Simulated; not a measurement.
Consider As in the A7 type structure (space group R-3m, No. 166; a = 3.784 Å, c = 10.107 Å (hexagonal axes); layered).

Method: PBE-D3(BJ), PAW, cutoff 420 eV, scalar-relativistic without spin-orbit coupling, earlier PAW set.

Before the change:

| Quantity | Value |
|---|---|
| Gap character | absent |
| Lattice parameter a | 3.784 Å |

Perturbation: the layers are restacked (one layer a cell, next layer shifted by a/√3 one way, start R-3m; a/√3 is a third of the long diagonal of a hexagonal layer's cell, and shifts in brackets are in units of the in-plane vectors) and relaxed.

Starting cell:

```yaml
crystal:
  lattice:
    - [-1.89202, -3.27708, 0.00000]
    - [-3.78404, 0.00000, 0.00000]
    - [-1.89202, -1.09236, -3.36884]
  atoms:
    - { symbol: As, position: [0.33333, 0.33333, 0.00000] }
    - { symbol: As, position: [0.12729, 0.12729, 0.61812] }
```

Question: Predict the new gap character.

Answer: The gap character (in this cell's own zone, which can be folded) changes from absent to indirect, from a point near T (on the line T–H_2) → k = (0.091, -0.273, -0.273) in the run's primitive reciprocal basis.

Question: What happens to the energy relative to the base?

Answer: The energy grows by 0.14 eV/atom (to 0.01 eV only: unlike meshes or grids).

Question: What happens to the layer repeat distance?

Answer: The layer repeat distance is 5.14 Å.

Question: What happens to the lattice parameter a?

Answer: The lattice parameter a decreases by 0.215 Å (3.784 Å → 3.569 Å).

The relaxation kept the R-3m symmetry, so the layers could not slide sideways to another stacking. No phonon test of stability was made.
